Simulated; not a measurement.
CdIn2Te4: uniaxial strain ε_xx = −3.00 %

Start from CdIn2Te4 (space group I-4, No. 82; a = 6.234 Å, c = 12.420 Å). Axes: x, y, z lie along a, b, c of the conventional cell.

Perturbation: the cell is compressed by 3.00 % along x with no lateral relaxation; the atoms relax in the strained cell.

The values are results of PBEsol/PAW, scalar-relativistic without spin-orbit coupling, not measurements. Settings: 8×8×8 k-points, 0.05 eV Fermi–Dirac smearing.

| quantity | base | changed | shift |
|---|---|---|---|
| volume per atom | 34.47 Å³ | 33.44 Å³ | -1.03 Å³ |
| space group | I-4 (No. 82) | C2 (No. 5) | – |
| shortest interatomic distance | 5.297 bohr | 5.272 bohr | -0.025 bohr |
| energy relative to the base (free energy F) | 0 meV/atom | +3.8 meV/atom | +3.8 meV/atom |
| pressure (mean of the normal stresses, compression positive) | 0.00 GPa | 0.85 GPa | +0.85 GPa |
| band gap | 0.80 eV | 0.72 eV | -0.08 eV |
| gap character | direct at Γ | direct at Γ | – |
| valence-band top at Γ (three highest levels, from the VBM) | 0.00, 0.00, -0.21 eV | 0.00, -0.08, -0.32 eV | – |
| valley order (the lowest conduction-band minima on the path, energy above the VBM, named in the base's zone) | Γ 0.80 eV; X (0, 0, 1/2) 1.15 eV; M (1/2, 1/2, 1/2) 1.25 eV | Γ 0.72 eV; X (0, 0, 1/2) 0.98 eV; X (1/2, 1/2, 0) 0.98 eV; M (1/2, 1/2, 1/2) 1.03 eV | – |
| largest internal atomic displacement | – | 0.044 Å | – |
| stress (xx, yy, zz, yz, xz, xy; compression positive) | – | (1.19, 0.65, 0.73, 0.00, 0.00, 0.00) GPa | – |

With Te present, leaving out spin-orbit coupling can change the band edges. Stability against distortions was not tested. Labels are those of the standard path for the cell's own space group.
